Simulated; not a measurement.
The parent structure is SnO in the litharge type structure (space group P4/nmm, No. 129; a = 3.770 Å, c = 4.560 Å; layered, stacked along the Cartesian z axis).

One thing is altered: the layers are restacked (one layer a cell, next layer shifted by [1/2, 1/2], start I4/mmm; a/√3 is a third of the long diagonal of a hexagonal layer's cell, and shifts in brackets are in units of the in-plane vectors) and relaxed. Sn atoms of neighbouring layers then face each other, and the layers move far apart: their spacing is 6.59 Å, against 4.56 Å in the parent. The gaps below are those of this expanded, hypothetical stacking.

Levels (PAW): PBEsol-D3(BJ) (420 eV, no SOC); r2SCAN (500 eV, spin-orbit coupling left out); HSE06 (420 eV, scalar-relativistic without spin-orbit coupling).

One geometry, relaxed with PBEsol-D3(BJ), under each level:

| level | band gap |
|---|---|
| PBEsol-D3(BJ) | 1.96 eV |
| r2SCAN | 2.21 eV |
| HSE06 | 2.72 eV |

Single points use the geometry relaxed with PBEsol-D3(BJ). The hybrid gap comes from the SCF mesh plus the semilocal run's edge points and a few special points and is an upper bound. Whether these cells are dynamically stable was not tested. All final runs are without spin polarisation.
